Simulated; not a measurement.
Start of a relaxation of a one-dimensional CsPbBr3 body, 10 atoms a period:

```xyz
10
Lattice="20.0000 0.0000 0.0000 0.0000 16.5000 0.0000 0.0000 0.0000 6.4000" Properties=species:S:1:pos:R:3 pbc="T T T"
Pb    10.0000     8.2500     0.0000
Br    12.5400     8.2500     1.6000
Br     8.7300    10.4497     1.6000
Br     8.7300     6.0503     1.6000
Cs    14.4167    10.8000     0.0000
Pb    10.0000     8.2500     3.2000
Br    11.2700    10.4497     4.8000
Br     7.4600     8.2500     4.8000
Br    11.2700     6.0503     4.8000
Cs     5.5833     5.7000     3.2000
```

Calculation: PBE (plane waves to 420 eV, PAW). Mesh 1×1×6. No spin polarisation. It repeats along c; a and b span vacuum. A hypothetical model. Values not marked SOC lack spin–orbit coupling. On relaxing, bonds broke or formed, so the name tells the start alone. Fermi–Dirac width 0.02 eV. Atoms and the period are free.

What does it relax into, and how much energy is released?

The free energy falls by 2.250 eV a period.

```xyz
10
Lattice="20.0000 0.0000 0.0000 0.0000 16.5000 0.0000 0.0000 0.0000 7.7567" Properties=species:S:1:pos:R:3 pbc="T T T"
Pb     9.9438     8.1855    -0.2912
Br    12.3481     7.8766     1.6465
Br     9.3019    10.5239     1.6471
Br     8.4099     6.4168     1.7523
Cs    12.6105    11.2540     1.0629
Pb    10.0562     8.3145     3.5872
Br    11.5901    10.0832     5.6306
Br     7.6519     8.6234     5.5248
Br    10.6981     5.9761     5.5255
Cs     7.3895     5.2460     4.9412
```
